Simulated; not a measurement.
```xyz
16
Lattice="4.3996 0.0000 0.0000 0.0000 4.3996 0.0000 0.0000 0.0000 24.6564" Properties=species:S:1:pos:R:3 pbc="T T T"
Ga     0.0000     0.0000    -0.1552
Sb     2.1998     0.0000     1.3922
Ga     2.1998     2.1998     2.9414
Sb     0.0000     2.1998     4.4782
In     0.0000     0.0000     6.2546
As     2.1998     0.0000     7.7885
In     2.1998     2.1998     9.3325
As     0.0000     2.1998    10.8656
In     0.0000     0.0000    12.4049
As     2.1998     0.0000    13.9394
In     2.1998     2.1998    15.4774
As     0.0000     2.1998    17.0127
In     0.0000     0.0000    18.5496
As     2.1998     0.0000    20.0857
In     2.1998     2.1998    21.6188
As     0.0000     2.1998    23.1658
```

Calculation: PBE (plane waves to 420 eV, PAW). Scalar-relativistic, without spin–orbit coupling; with elements this heavy it can move edges by tenths of an eV. Its k-point mesh 7×7×2, Fermi–Dirac width 0.01 eV.

Problem. This cell holds two materials in layers. Name them, and give its gap.

Solution. A (001) superlattice of 2 double layers of GaSb and 6 of InAs (both in the zinc blende type), in-plane lattice that of GaSb; the cell holds Ga2Sb2In6As6; its two interfaces are unlike, and offsets are their mean.
```
Item                                                                                    Result
-----------------------------------------------------------------------  ---------------------
strain of bulk InAs held on this lattice, in plane and along the normal  +0.57 %, then -0.71 %
PBE gap of the superlattice over the mesh and listed points off it               under 0.05 eV
```
